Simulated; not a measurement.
# A computed series for Al2O3: response to strain

Consider Al₂O₃ in the corundum structure (space group R-3c, No. 167; a = 4.729 Å, c = 12.892 Å (hexagonal axes)).

Strains are applied to the cell and any free atomic positions relax.

Level of theory: LDA, PAW, cutoff 420 eV, no spin-orbit coupling.

Computed cases, in order: the unstrained base; isotropic strain +1.50 %; isotropic strain +2.25 %; isotropic strain +3.00 %.

Question: Between which two neighbouring cases does the gap turn between direct and indirect?

Answer: Between isotropic strain +1.50 % (5.88 eV, direct at Γ) and isotropic strain +2.25 % (5.61 eV, indirect, Γ–S₀ (25 % along) → Γ). The whole series: the unstrained base: 6.43 eV, direct at Γ; isotropic strain +1.50 %: 5.88 eV, direct at Γ; isotropic strain +2.25 %: 5.61 eV, indirect, Γ–S₀ (25 % along) → Γ; isotropic strain +3.00 %: 5.34 eV, indirect, Γ–S₀ (25 % along) → Γ.

Semilocal Kohn–Sham gaps tend to fall short of experiment. Stability against distortions was not tested.
